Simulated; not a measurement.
A 129-atom cell of H interstitial in bulk hexagonal BN (AA'), charge −1, off equilibrium (a step of a relaxation). All values below come from PBE-D3(BJ), PAW (plane waves to 420 eV). 2×2×2 Γ-centred k-points, no spin polarisation. The relaxation began from the geometry relaxed at the charge before, with small random moves. Other starts of this defect can end lower.

```
129
Lattice="10.026 0.000 0.000 -5.013 8.683 0.000 0.000 0.000 13.242" Properties=species:S:1:pos:R:3 pbc="T T T"
B     -0.012     1.457     1.849
B      1.243     0.719     4.989
N     -0.009     1.442     5.000
N      1.261     0.734     2.033
B     -0.009     1.442     8.287
B      1.231     0.709    11.823
N     -0.040     1.457    11.407
N      1.240     0.718     8.269
B     -1.255     3.619     1.697
B     -0.009     2.893     4.991
N     -1.261     3.614     4.984
N      0.002     2.891     1.779
B     -1.265     3.608     8.274
B      0.002     2.871    11.449
N     -1.272     3.613    11.498
N     -0.009     2.887     8.263
B     -2.510     5.792     1.683
B     -1.262     5.059     4.980
N     -2.516     5.783     4.981
N     -1.258     5.064     1.676
B     -2.517     5.780     8.271
B     -1.269     5.052    11.520
N     -2.520     5.777    11.490
N     -1.267     5.058     8.260
B     -3.773     7.973     1.842
B     -2.514     7.231     4.985
N     -3.767     7.956     4.996
N     -2.523     7.234     1.757
B     -3.770     7.954     8.297
B     -2.523     7.218    11.433
N     -3.776     7.936    11.393
N     -2.516     7.229     8.261
B      2.483     1.458     1.868
B      3.749     0.723     4.986
N      2.500     1.443     4.998
N      3.756     0.724     1.772
B      2.495     1.442     8.295
B      3.737     0.728    11.454
N      2.510     1.437    11.408
N      3.747     0.716     8.263
B      1.248     3.616     1.742
B      2.500     2.889     4.992
N      1.245     3.616     4.988
N      2.500     2.895     1.775
B      1.243     3.612     8.270
B      2.496     2.878    11.458
N      1.243     3.606    11.516
N      2.496     2.889     8.265
B     -0.005     5.791     1.675
B      1.242     5.061     4.983
N     -0.011     5.784     4.979
N      1.248     5.064     1.688
B     -0.013     5.781     8.270
B      1.238     5.054    11.549
N     -0.015     5.778    11.546
N      1.240     5.056     8.261
B     -1.258     7.965     1.723
B     -0.007     7.231     4.978
N     -1.263     7.955     4.983
N     -0.005     7.239     1.683
B     -1.264     7.954     8.272
B     -0.020     7.231    11.551
N     -1.268     7.951    11.511
N     -0.013     7.228     8.262
B      5.006     1.444     1.691
B      6.255     0.718     4.981
N      5.003     1.443     4.985
N      6.260     0.722     1.678
B      4.999     1.440     8.270
B      6.255     0.720    11.523
N      5.004     1.442    11.497
N      6.253     0.717     8.263
B      3.753     3.621     1.695
B      5.006     2.891     4.987
N      3.751     3.614     4.986
N      5.008     2.893     1.688
B      3.749     3.612     8.273
B      5.000     2.882    11.508
N      3.751     3.611    11.497
N      5.002     2.888     8.261
B      2.499     5.790     1.676
B      3.749     5.063     4.982
N      2.497     5.787     4.980
N      3.755     5.064     1.681
B      2.494     5.785     8.270
B      3.749     5.053    11.524
N      2.494     5.778    11.551
N      3.746     5.059     8.260
B      1.247     7.961     1.676
B      2.500     7.230     4.983
N      1.244     7.958     4.980
N      2.513     7.242     1.692
B      1.240     7.952     8.272
B      2.497     7.242    11.555
N      1.238     7.950    11.549
N      2.495     7.227     8.260
B      7.517     1.462     1.701
B      8.763     0.722     4.990
N      7.512     1.443     4.985
N      8.770     0.735     1.776
B      7.509     1.440     8.273
B      8.782     0.726    11.438
N      7.505     1.425    11.491
N      8.759     0.716     8.262
B      6.262     3.616     1.664
B      7.511     2.893     4.984
N      6.257     3.612     4.981
N      7.514     2.895     1.683
B      6.255     3.608     8.270
B      7.507     2.885    11.506
N      6.255     3.610    11.523
N      7.508     2.888     8.264
B      5.025     5.787     1.698
B      6.259     5.064     4.983
N      5.005     5.785     4.983
N      6.258     5.067     1.683
B      5.002     5.781     8.273
B      6.253     5.051    11.504
N      4.994     5.786    11.498
N      6.256     5.060     8.261
B      3.767     7.959     1.753
B      5.002     7.232     4.988
N      3.752     7.955     4.989
N      5.015     7.229     1.776
B      3.748     7.953     8.274
B      5.020     7.229    11.451
N      3.749     7.958    11.501
N      5.000     7.226     8.262
H      1.222     0.701    -0.166
```

Q: Which atoms (counted from 1) feel the largest forces, and how much energy is released by the end of this relaxation?

A: 
```tsv
atom	Fx	Fy	Fz	size (eV/Å)
B30	-0.82	0.81	0.31	1.20
N4	-1.13	-0.16	0.01	1.15
B1	0.85	-0.56	0.21	1.04
B33	0.85	-0.46	-0.19	0.99
B14	-0.93	0.03	0.22	0.96
N31	0.51	-0.77	-0.13	0.93
```
Relaxation lowers the energy by 0.17 eV.
